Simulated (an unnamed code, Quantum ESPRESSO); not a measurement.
# TaN₂ (P-6m2, 3 atoms in the cell) computed with different codes at matched settings

Self-consistent single point.

```
CELL_PARAMETERS angstrom
      3.11548     0.00000     0.00000
     -1.55774     2.69808     0.00000
      0.00000     0.00000     3.79377
ATOMIC_POSITIONS crystal
  Ta 0.66667 0.33333 0.50000
  N  0.00000 0.00000 0.81564
  N  0.00000 0.00000 0.18436
```

Shared settings, as the unnamed code writes them: kpoints.mp_grid.grid = 10 10 7; magnetization.spin_orbit = true; scf.occupations.method = gaussian; scf.occupations.width = 0.272 eV. Potentials and cutoffs stand in the table.

```tsv
code	model	pressure (GPa)	largest force (eV/Å)	cutoff
unnamed code	LDA (PW92) with spin-orbit coupling, PAW files made with PBE	-15.31	0.074	default
Quantum ESPRESSO	LDA (PZ), spin-orbit coupling, PseudoDojo fully relativistic norm-conserving (PBE) pseudopotentials	-11.16	0.315	85 Ry
```

The spread over the programs that give each value: pressure within 4.15 GPa; size of the largest force within 0.241 eV/Å. The forces themselves differ by more, since they have opposite signs: the unnamed code pulls the two N atoms of the short N–N pair (across the cell face) together, Quantum ESPRESSO pushes them apart.

The unnamed code's pressure is given at a fixed set of plane waves, as the other plane-wave codes print theirs; with its correction for the finite basis it is -14.79 GPa (the shift of 0.52 GPa shows how far the cutoff is from converged). The same LDA comes in different parametrisations, which differ slightly. Both runs use LDA on potentials made with PBE, and of different kinds (PAW and norm-conserving). This mismatch can shift pressures and forces, so the spread isn't a measure of the codes alone.

The starting cell comes from a database of computed structures (which also holds hypothetical and non-ambient phases and stackings), without a prior relaxation at this level.

Left out of this page: ABINIT (failed or unconverged); FLEUR (not drawn, or without a comparable value).

Keys are those of the unnamed code.
